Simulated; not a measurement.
Functionals compared on the (111) surface of fcc Ni, ferromagnetic, clean 1x1 (bottom of the slab: a bare face, its two planes held), in the program (plane waves, PAW). The structure was relaxed with PBE; the other rows are single points on it. Cutoff 420 eV.

Set-up: 6 atoms, 10.2 Å thick at the start with caps and adatoms (thin: gaps and levels are the slab's own); mesh 17x17x1; 0.1 eV smearing; dipole correction on; 2 atoms held, the rest relaxed; symmetry of the start imposed; spin-polarised, no spin-orbit, no U. These notes are the PBE run's. LDA: The program's check for a lower electronic state was not made.

| functional | work function of the top face (eV) | magnetic moment of the cell (μB) | rough cost of the single point |
|---|---|---|---|
| PBE | 5.06 | 3.92 | – |
| LDA | (withheld) | 3.76 | – |
| PBEsol | 5.19 | 3.92 | about 90 core-seconds (a rough figure) |
| RPBE | 4.88 | 3.96 | around 90 core-seconds (rough) |

Some entries are withheld; supply them.


- LDA, work function of the top face (eV): 5.44

The program is a code for electronic structure.
